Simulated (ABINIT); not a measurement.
Worked example: self-consistent single point of ZrO₂ (Fm-3m, 3 atoms in the cell) in ABINIT

Method of the run: PBE, norm-conserving pseudopotentials (PseudoDojo nc-sr-05 PBE standard) (plane waves; ABINIT).

The input file:

```
# ZrO2, PseudoDojo nc-sr-05 PBE standard
pp_dirpath "./"
pseudos "Zr.upf, O.upf"
acell 3.6171693838 3.6171693838 3.6171693838 Angstrom
rprim
         0.0000000000    0.7071067812    0.7071067812
         0.7071067812    0.0000000000    0.7071067812
         0.7071067812    0.7071067812    0.0000000000
natom 3
ntypat 2
znucl 40 8
typat 1 2 2
xcart
         0.0000000000    0.0000000000    0.0000000000
         1.2788625000    1.2788625000    1.2788625000
         3.8365875000    3.8365875000    3.8365875000
      Angstrom
ecut 42
occopt 3
tsmear 0.01 eV
nband 17
kptopt 1
ngkpt 5 5 5
nshiftk 1
shiftk 0 0 0
nstep 80
tolvrs 1.0e-11
prtwf 0
prtden 0
prtvol 1
```

The program printed (abridged):

```
 Symmetries : space group Fm -3 m (#225); Bravais cF (face-center cubic)

 -outvars: echo values of preprocessed input variables --------
            acell      6.8354595116E+00  6.8354595116E+00  6.8354595116E+00 Bohr
             ecut      4.20000000E+01 Hartree
              ixc     -101130
         kptrlatt        5    0    0      0    5    0      0    0    5
          kptrlen      3.41772976E+01
            natom           3
            nband          17
            ngfft          40      40      40
             nkpt          10
            nstep          80
             nsym          48
           ntypat           2
           occopt           3
            rprim      0.0000000000E+00  7.0710678120E-01  7.0710678120E-01
                       7.0710678120E-01  0.0000000000E+00  7.0710678120E-01
                       7.0710678120E-01  7.0710678120E-01  0.0000000000E+00
          spgroup         225
           tolvrs      1.00000000E-11
           tsmear      3.67493254E-04 Hartree
            typat      1  2  2
             xred      0.0000000000E+00  0.0000000000E+00  0.0000000000E+00
                       2.5000000000E-01  2.5000000000E-01  2.5000000000E-01
                       7.5000000000E-01  7.5000000000E-01  7.5000000000E-01
            znucl       40.00000    8.00000

== DATASET  1 ==================================================================

 Real(R)+Recip(G) space primitive vectors, cartesian coordinates (Bohr,Bohr^-1):
 R(1)=  0.0000000  4.8333998  4.8333998  G(1)= -0.1034469  0.1034469  0.1034469
 R(2)=  4.8333998  0.0000000  4.8333998  G(2)=  0.1034469 -0.1034469  0.1034469
 R(3)=  4.8333998  4.8333998  0.0000000  G(3)=  0.1034469  0.1034469 -0.1034469
 Unit cell volume ucvol=  2.2583339E+02 bohr^3
 Angles (23,13,12)=  6.00000000E+01  6.00000000E+01  6.00000000E+01 degrees

 getcut: wavevector=  0.0000  0.0000  0.0000  ngfft=  40  40  40
         ecut(hartree)=     42.000   => boxcut(ratio)=   2.00587

12 -101130 2 -1 1622                          pspcod,pspxc,lmax,lloc,mmax
     nproj     2     2     2

12 -101130 2 -1 936                           pspcod,pspxc,lmax,lloc,mmax
     nproj     2     2     1

   7.48551727E+02                                ecore*ucvol(ha*bohr**3)

_setup2: Arith. and geom. avg. npw (full set) are    2935.512    2935.493

--- !BeginCycle
solver: {iscf: 7, nstep: 80, nline: 4, wfoptalg: 0, }
tolerances: {tolvrs: 1.00E-11, }
...

     iter   Etot(hartree)      deltaE(h)  residm     vres2
 ETOT  1  -83.557763561880    -8.356E+01 1.343E-01 1.436E+03
 ETOT  2  -82.939864368748     6.179E-01 4.192E-02 3.833E+03
 ETOT  3  -83.890743478034    -9.509E-01 1.456E-02 8.410E+01
 ETOT  4  -83.902176950741    -1.143E-02 1.594E-03 2.786E+01
 ETOT  5  -83.905773544443    -3.597E-03 1.306E-03 3.780E+00
 ETOT  6  -83.906705321145    -9.318E-04 2.404E-04 3.782E-01
   [... 2 lines left out ...]
 ETOT  9  -83.906809616932    -1.979E-08 2.432E-04 1.452E-06
 ETOT 10  -83.906809617308    -3.768E-10 8.675E-05 1.000E-07
 ETOT 11  -83.906809617327    -1.860E-11 1.467E-04 8.567E-10
 ETOT 12  -83.906809617329    -2.075E-12 5.178E-05 4.612E-11
 ETOT 13  -83.906809617327     1.876E-12 9.465E-05 1.225E-14

 At SCF step   13       vres2   =  1.22E-14 < tolvrs=  1.00E-11 =>converged.

 Cartesian components of stress tensor (hartree/bohr^3)
  sigma(1 1)=  1.20602399E-05  sigma(3 2)=  0.00000000E+00
  sigma(2 2)=  1.20602399E-05  sigma(3 1)=  0.00000000E+00
  sigma(3 3)=  1.20602399E-05  sigma(2 1)=  0.00000000E+00

 ----iterations are completed or convergence reached----

 reduced coordinates (array xred) for    3 atoms
       0.000000000000      0.000000000000      0.000000000000
       0.250000000000      0.250000000000      0.250000000000
       0.750000000000      0.750000000000      0.750000000000
 cartesian forces (eV/Angstrom) at end:
    1     -0.00000000000000    -0.00000000000000     0.00000000000000
    2      0.00000000000000     0.00000000000000     0.00000000000000
    3     -0.00000000000000    -0.00000000000000    -0.00000000000000
 frms,max,avg= 6.2684434E-26 1.1458715E-25   0.000E+00  0.000E+00  0.000E+00 e/A
 length scales=  6.835459511641  6.835459511641  6.835459511641 bohr
              =  3.617169383800  3.617169383800  3.617169383800 angstroms
 Fermi (or HOMO) energy (hartree) =   0.38411   Average Vxc (hartree)=  -0.43703
 Eigenvalues (hartree) for nkpt=  10  k points:
 kpt#   1, nband= 17, wtk=  0.00800, kpt=  0.0000  0.0000  0.0000 (reduced coord)
  -1.46781   -0.65267   -0.65267   -0.65267   -0.36174   -0.26934    0.11343    0.11343
   0.11343    0.28276    0.28276    0.28276    0.42424    0.42424    0.54091    0.63922
   0.63922
      occupation numbers for kpt#   1
   2.00000    2.00000    2.00000    2.00000    2.00000    2.00000    2.00000    2.00000
   2.00000    2.00000    2.00000    2.00000    0.00000    0.00000    0.00000    0.00000
   0.00000
 prteigrs : prtvol=0 or 1, do not print more k-points.

--- !EnergyTerms
comment             : Components of total free energy in Hartree
kinetic             :  3.65268133169182E+01
hartree             :  1.35908890434140E+01
xc                  : -1.84592507064674E+01
Ewald energy        : -6.72274483824914E+01
psp_core            :  3.31461940784883E+00
local_psp           : -5.18400186584248E+01
non_local_psp       :  1.87586361875306E-01
internal            : -8.39068096173273E+01
'-kT*entropy'       :  3.76317877059830E-16
total_energy        : -8.39068096173273E+01
total_energy_eV     : -2.28322040496503E+03
band_energy         : -5.69143293614059E+00
...

-Cartesian components of stress tensor (GPa)         [Pressure= -3.5482E-01 GPa]
- sigma(1 1)=  3.54824450E-01  sigma(3 2)=  0.00000000E+00
- sigma(2 2)=  3.54824450E-01  sigma(3 1)=  0.00000000E+00
- sigma(3 3)=  3.54824450E-01  sigma(2 1)=  0.00000000E+00

 Calculation completed.
```

The run converged in 13 iterations.

The starting cell has typed, rounded lattice constants, without a prior relaxation at this level. Its lattice was rescaled by up to half a per cent.
